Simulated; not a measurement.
**By hand: energy of one form of Si(CN2)2 over another**

Consider the energy of one form of Si(CN2)2 over another. The value is E(A) − E(B), in meV per atom.

A: Si(CN2)2 (Imma), 14 atoms in the cell; this is a structure built by hand that this text hasn't matched to a measured one; metallic (partly filled levels) with PBE.
```xyz
14
Lattice="-2.3951 -2.8095 3.9456 -2.3951 2.8095 3.9456 -4.7902 0.0000 0.0000" Properties=species:S:1:pos:R:3 pbc="T T T"
C     -3.5927     1.4047     1.9728
C     -5.9878     1.4047     1.9728
Si     0.0000     0.0000     0.0000
Si    -7.1854     0.0000     3.9456
C     -4.7902    -1.4047     3.1980
C     -4.7902     1.4047     4.6933
N     -5.9692     1.4047     4.1741
N     -3.6113     1.4047     4.1741
N     -2.3951     0.3475     2.0981
N     -4.7902    -0.3475     6.0438
N     -3.6113    -1.4047     3.7172
N     -5.9692    -1.4047     3.7172
N     -7.1854    -0.3475     5.7932
N     -4.7902     0.3475     1.8475
```

B: Si(CN2)2 (spinel, Fd-3m), 14 atoms in the cell; this is a structure built by hand that this text hasn't matched to a measured one; metallic (partly filled levels) with PBE.
```yaml
crystal:
  lattice:
    - [0.00000, 3.62758, 3.62758]
    - [3.62758, 0.00000, 3.62758]
    - [3.62758, 3.62758, 0.00000]
  atoms:
    - { symbol: C, position: [0.12500, 0.12500, 0.12500] }
    - { symbol: C, position: [0.12500, 0.62500, 0.12500] }
    - { symbol: C, position: [0.12500, 0.12500, 0.62500] }
    - { symbol: C, position: [0.62500, 0.12500, 0.12500] }
    - { symbol: Si, position: [0.75000, 0.75000, 0.75000] }
    - { symbol: Si, position: [0.50000, 0.50000, 0.50000] }
    - { symbol: N, position: [0.36129, 0.36129, 0.36129] }
    - { symbol: N, position: [0.36129, 0.91614, 0.36129] }
    - { symbol: N, position: [0.36129, 0.36129, 0.91614] }
    - { symbol: N, position: [0.91614, 0.36129, 0.36129] }
    - { symbol: N, position: [0.88871, 0.88871, 0.88871] }
    - { symbol: N, position: [0.88871, 0.33386, 0.88871] }
    - { symbol: N, position: [0.88871, 0.88871, 0.33386] }
    - { symbol: N, position: [0.33386, 0.88871, 0.88871] }
```

The program with PAW potentials; structures come from PBE relaxations, nuclei static, no net charge. The program runs with its default PAW set. Other levels take these structures. The lattices are those relaxed with PBE, so at other levels the solids can be strained. A dispersion term (D3(BJ), or D4 for r2SCAN) was computed beside these levels and is taken off wherever the name lacks it. No phonons were computed, so the higher form may be unstable once its symmetry is let go.

Total energies of the cells in eV, at zero smearing width. They compare only within one column; the weights balance every element.

```
cell                  atoms  weight       r2SCAN
--------------------  -----  ------  -----------
A: Si(CN2)2 (Imma)       14      +1  -5351.84939
B: Si(CN2)2 (spinel)     14      −1  -5345.08869
```

r2SCAN: (-5351.84939) − (-5345.08869) = -6.761 eV; dividing by 14 atoms gives -483 meV/atom.

What follows from the r2SCAN value: Against the thermal energy at 300 K, k_BT = 25.9 meV, the difference of 482.9 meV per atom is 19 k_BT. To turn the order at 1000 K, where k_BT = 86.2 meV, the higher one would need 5.6 k_B per atom more entropy.
